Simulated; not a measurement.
## NH3 on the 1x1 (0001) surface of corundum (cut with top plane Al), one in a 1x1 cell, started at the site 'bridge O-O (span 2.6 Å)'

Host crystal: corundum, with a band gap (PBE, scalar-relativistic without spin-orbit coupling).

Level of theory: PBE (plane waves to 420 eV, PAW).

Set-up: 24 atoms, 6.7 Å thick at the start under the adsorbate (thin: gaps and levels are the slab's own); mesh 6x6x1; 0.01 eV smearing; dipole correction on; 9 atoms held, the rest relaxed; no symmetry held; no spin, no spin-orbit, no U, no dispersion correction. At the end it is bonded to Al. In PBE it is, or lies within 0.03 eV of, the lowest of the starts that converged.

- adsorption energy against NH3(g) = -1.00 eV
- gap of the slab on its k-mesh = 1.71 eV
- highest filled level below the top vacuum level = 2.66 eV
- change of the step from the bottom to the top vacuum level, against the clean slab = -3.92 eV
- height of the binding atom over the mean of the host atoms within 0.3 Å of the top one = 1.978 Å
- nearest host atoms of the binding atom = Al at 2.07 Å, O at 2.66 Å, O at 2.70 Å
- largest move of a host atom = 0.24 Å
- caution = the clean host was not checked against rearrangement in a larger or rattled cell
- note = in the relaxation the adsorbate left its starting site by 1.3 Å
- cost = around 7 core-minutes (rough)

A negative adsorption energy means that the adsorbate is more stable on the surface than in its reference.
